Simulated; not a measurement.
Output of an unnamed-code run (abridged):

```
WARN the atoms were moved onto the symmetric positions of the space group found under crystal.symmetry.tolerance 1.0e-5 (fractional …
WARN dft: RAYON_NUM_THREADS=1 ignored (pool sized by the plan → 1); use --threads N
Pseudopotentials: kind: paw
Pseudopotential: Re, paw, valence charge 15
Crystal: 2 atoms, lattice volume = 28.984 Å³
Basis set: ecut = 420.4159175005146 eV, 573 PW (Γ), exchange–correlation on 40×40×60 points (8 copies of the dense FFT grid, shifted against one another)
Bands: 19, of which v1, the nominal top of the filled ones, is band 15 counted from 1 (14 counted from 0)
Symmetry: 12 space group operations
Space group: P-3m1 (ITA 164), of the structure as read, at distance tolerance 3.1e-5 Å
k-points: 168 of 1568
Initial density: superposition of atomic densities (neutral atoms: chi_scale 0, normalization atom), corrected by the library's trained network
Initial wavefunctions: pseudopotential atomic-orbital guess
Eigensolver: davidson
Functional: x = pbe(κ = 0.804, μ = 0.2195149727645171), c = pbe(β = 0.06672455060314922)
SCF iter   1: F=—  HF=-21736.117435 eV  |F-HF|=—  |Δ(HF+E_count)|=         —  Δρ=8.56e-3  dr2=8.83e-3  ethr=1.77e-3  ⟨swp⟩=5.3  Hψ=14243  notcnv=0
all-band conjugate gradients solve this SCF's bands
preconditioner: auto → none
SCF iter   2: F=—  HF=-21736.119440 eV  |F-HF|=—  |Δ(HF+E_count)|=   2.00e-3  Δρ=5.08e-3  dr2=3.34e-3  ethr=2.94e-5  ⟨swp⟩=1.3  Hψ=4745  notcnv=0
SCF iter   3: F=—  HF=-21736.120275 eV  |F-HF|=—  |Δ(HF+E_count)|=   8.35e-4  Δρ=2.94e-4  dr2=2.17e-5  ethr=1.11e-5  ⟨swp⟩=2.0  Hψ=4324  notcnv=0
SCF iter   4: F=—  HF=-21736.120268 eV  |F-HF|=—  |Δ(HF+E_count)|=   7.72e-6  Δρ=1.76e-4  dr2=3.29e-5  ethr=7.23e-8  ⟨swp⟩=2.0  Hψ=5396  notcnv=0
SCF iter   5: F=—  HF=-21736.120260 eV  |F-HF|=—  |Δ(HF+E_count)|=   8.13e-6  Δρ=3.68e-5  dr2=7.29e-7  ethr=7.23e-8  ⟨swp⟩=2.0  Hψ=4593  notcnv=0
SCF iter   6: F=-21736.120259 eV  HF=-21736.120259 eV  |F-HF|=4.66e-10  |Δ(HF+E_count)|=   1.83e-7  Δρ=6.66e-6  dr2=5.71e-9  ethr=3.33e-10  ⟨swp⟩=5.8  Hψ=13776  notcnv=0
SCF 1 converged in 6 iterations: F = -21736.120259 eV  dr2 = 5.71e-9
SCF converged after 6 iterations
Free energy (F): -21736.120259 eV
Harris-Foulkes:  -21736.120259 eV  (|F-HF|=4.66e-10)
Internal energy: -21736.114223 eV  (E = F + TS)
E sigma→0 (E₀):  -21736.117241 eV
Entropy (-TS):   -0.006037 eV (-3.018 meV/atom)
Fermi energy:    24.378464 eV
--- Per-component energies (eV) ---
  E_band       = -130.920012
  E_kinetic    = 1085.328274
  E_local      = -1492.781787  (includes V_loc(G=0)·N_el)
  E_nonlocal   = 96.637504
  E_hartree    = 538.368812
  E_xc         = -809.164952
  E_vxc        = -609.727951  (∫ρ·V_xc dr)
  E_paw        = -17318.070764  (= ΣΔE_a)
  E_vpaw       = -287.114752  (= ΣTr[D̂ρ^β])
  E_aug_tail   = -0.000147  (compensation charges beyond the density's cutoff)
  E_ewald      = -3836.431163
  E_smearing   = -0.006037  (= −TS)
  E_closure    = -0.000000  (closes the sum)
  Σ components = -21736.120259   (vs F -21736.120259, Δ=0.00e0)
--- Forces (eV/Å), atoms counted from 1 ---
  atom   1  Re     0.00000000     0.00000000    -0.26408442
  atom   2  Re     0.00000000    -0.00000000     0.26408442
  max |Σ_I F_I| component: 9.25e-18 eV/Å
--- Stress (GPa, compression-positive) ---
       12.388497       0.000000       0.000000
        0.000000      12.388497       0.000000
        0.000000       0.000000      13.390539
  P = ⅓ Tr σ = 12.7225 GPa (127.225 kbar)
  The stress holds the Pulay correction. Without it, at fixed plane waves, as pw.x and ABINIT print it: P = 12.5461 GPa
--- Band table (eV; the first three rows and the last of 168) ---
  k-point 0: bands = ["-55.3530", "-55.2187", "-17.9220", "-16.8046", "-16.8046", "-16.6178", "-16.6178", "-16.5963", "14.4584", "17.6727", "22.7881", "22.7885", "22.7885", "23.6261", "23.6261", "24.6386", "24.6386", "25.0831", "27.8698"]
  k-point 1: bands = ["-55.3482", "-55.2237", "-17.8755", "-16.7979", "-16.7979", "-16.6497", "-16.6247", "-16.6247", "14.6494", "17.6859", "22.6691", "22.6987", "22.6987", "23.5142", "23.5142", "24.5593", "24.8964", "24.8964", "27.8922"]
  k-point 2: bands = ["-55.3344", "-55.2377", "-17.7426", "-16.7992", "-16.7787", "-16.7787", "-16.6442", "-16.6442", "15.1932", "17.6683", "22.3540", "22.5667", "22.5667", "23.2337", "23.2337", "23.4604", "25.5216", "25.5216", "27.8604"]
  k-point 167: bands = ["-55.1974", "-55.1953", "-17.6709", "-17.6680", "-17.3845", "-17.3194", "-16.8395", "-16.8328", "19.5978", "19.6402", "20.5958", "20.8954", "22.1903", "22.2360", "24.3166", "24.7169", "27.9012", "27.9268", "33.6613"]
```

The structure:

```
CELL_PARAMETERS angstrom
      1.37310    -2.37828     0.00000
      1.37310     2.37828     0.00000
      0.00000     0.00000     4.43770
ATOMIC_POSITIONS crystal
  Re 0.33333 0.66667 0.26127
  Re 0.66667 0.33333 0.75000
```

Q: Write an input that gives this output.

A: Other spellings and defaults could give the same log, and not every line can be read from it. The input that was run (DFT, PBE, plane waves, default PAW files):

Unnamed-code input:
```yaml
# Re
crystal:
  lattice:
    - [1.37310000, -2.37827900, 0.00000000]
    - [1.37310000, 2.37827900, 0.00000000]
    - [0.00000000, 0.00000000, 4.43770000]
  atoms:
    - { symbol: Re, position: [0.33333300, 0.66666700, 0.26126700] }
    - { symbol: Re, position: [0.66666700, 0.33333300, 0.75000000] }
basis:
  ecutwfc: 30.9 Ry
kpoints:
  mp_grid: { grid: [14, 14, 8] }
hamiltonian:
  xc: pbe
  pseudopotentials: { kind: paw }
scf:
  occupations: { method: gaussian, width: 0.0073 Ry }
output:
  forces: true
  eigenvalues: true
  stress: true
```

The starting cell has typed, rounded lattice constants, without a prior relaxation at this level. Its lattice was rescaled by up to half a per cent. One atom was moved a little off its site on purpose. Spin-orbit coupling is off. Spin polarisation is off. With a pressure of about 13 GPa the cell is away from its equilibrium volume at this level. The unnamed code's pressure includes its estimate of the finite-basis (Pulay) stress.

The unnamed code is a quantum-chemistry and plane-wave program.
